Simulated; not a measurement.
A 49-atom cell of S interstitial in hcp Ru, charge 0, off equilibrium (a step of a relaxation). The numbers are results of PBE, PAW (plane waves to 420 eV), not measurements. 4×4×4 shifted k-points, no spin polarisation. The relaxation began from host sites. No random moves were made, so the site's symmetry is held. Other starts of this defect can end lower.

```
49
Lattice="8.164 0.000 0.000 0.000 9.427 0.000 0.000 0.000 8.586" Properties=species:S:1:pos:R:3 pbc="T T T"
Ru    -0.056     1.620     1.027
Ru     0.011     3.131     3.230
Ru     1.079     0.601     3.023
Ru     1.278     3.978     1.029
Ru     0.008     1.557     5.394
Ru    -0.008     3.149     7.484
Ru     1.279     0.726     7.638
Ru     1.375     3.945     5.383
Ru    -0.026     6.285     1.053
Ru    -0.021     7.790     3.227
Ru     1.298     5.558     3.227
Ru     1.353     8.536     1.031
Ru    -0.006     6.278     5.367
Ru    -0.017     7.841     7.493
Ru     1.352     5.519     7.498
Ru     1.348     8.642     5.386
Ru     2.721     1.577     1.092
Ru     2.721     3.518     3.017
Ru     4.363     0.601     3.023
Ru     4.165     3.978     1.029
Ru     2.721     1.570     5.867
Ru     2.721     3.253     7.634
Ru     4.164     0.726     7.638
Ru     4.068     3.945     5.383
Ru     2.721     6.281     1.050
Ru     2.721     7.863     3.217
Ru     4.145     5.558     3.227
Ru     4.090     8.536     1.031
Ru     2.721     6.295     5.355
Ru     2.721     7.840     7.488
Ru     4.091     5.519     7.498
Ru     4.095     8.642     5.386
Ru     5.498     1.620     1.027
Ru     5.432     3.131     3.230
Ru     6.803     0.857     3.254
Ru     6.803     3.916     1.053
Ru     5.435     1.557     5.394
Ru     5.451     3.149     7.484
Ru     6.803     0.784     7.499
Ru     6.803     3.915     5.365
Ru     5.468     6.285     1.053
Ru     5.464     7.790     3.227
Ru     6.803     5.466     3.216
Ru     6.803     8.649     1.048
Ru     5.449     6.278     5.367
Ru     5.460     7.841     7.493
Ru     6.803     5.483     7.493
Ru     6.803     8.644     5.355
S      2.721     1.603     3.808
```

### Question
Which atoms (counted from 1) feel the largest forces, and how much energy is released from this step to the end of the relaxation?

### Answer

| atom | Fx | Fy | Fz | size (eV/Å) |
|---|---|---|---|---|
| S49 | 0.00 | 0.04 | 0.21 | 0.21 |
| Ru18 | 0.00 | -0.13 | -0.01 | 0.13 |
| Ru19 | -0.10 | 0.07 | -0.01 | 0.12 |
| Ru3 | 0.10 | 0.07 | -0.01 | 0.12 |
| Ru21 | 0.00 | 0.00 | -0.08 | 0.08 |
From this step on, relaxation lowers the energy by 0.008 eV.
